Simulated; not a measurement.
# BN (R3m): band-edge transport data

Here is the system:

```yaml
crystal:
  lattice:
    - [1.24508, 0.71885, 2.91902]
    - [-1.24508, 0.71885, 2.91902]
    - [0.00000, -1.43770, 2.91902]
  atoms:
    - { symbol: B, position: [0.00020, 0.00020, 0.00020] }
    - { symbol: N, position: [0.33223, 0.33223, 0.33223] }
```

All values below come from PBEsol+D3BJ, rigid bands (plane waves, PAW, scalar-relativistic). Condition of this run: hydrostatic pressure 5 GPa (the target of the relaxation). Geometry: cell and atoms relaxed with PBEsol+d3bj, then loaded as said.

```
Property                                                                                                                                                          Result
---------------------------------------------------------------------------------------------------------------------------------------  -------------------------------
band gap                                                                                                                                                         3.71 eV
electron conductivity mass (300 K, dilute)                                                                                               0.41 (x), 0.41 (y), 0.59 (z) mₑ
hole conductivity mass (300 K, dilute)                                                                                                   0.70 (x), 0.70 (y), 1.67 (z) mₑ
effective density of states N_c (300 K)                                                                                                                      4.3e19 cm⁻³
effective density of states N_v (300 K)                                                                                                                      3.0e20 cm⁻³
density-of-states mass, electrons                                                                                                                                1.43 mₑ
density-of-states mass, holes                                                                                                                                     5.2 mₑ
Seebeck coefficient, n-type 1e19 cm⁻³, 300 K                                                                                                                   -344 μV/K
best n-type power factor at 300 K for τ = 10 fs (best axis; densities from 1e16 to 1e21 cm⁻³ tried, whether or not they can be reached)     17.7 μW/(cm·K²) at 1e20 cm⁻³
Seebeck coefficient, p-type 1e19 cm⁻³, 300 K                                                                                                                    505 μV/K
```

Rigid bands; masses and Seebeck coefficients take one relaxation time τ for all states and one kind of carrier; polarons and phonon drag are left out. Spin-orbit coupling is left out. Geometry: cell and atoms relaxed with PBEsol+D3(BJ).
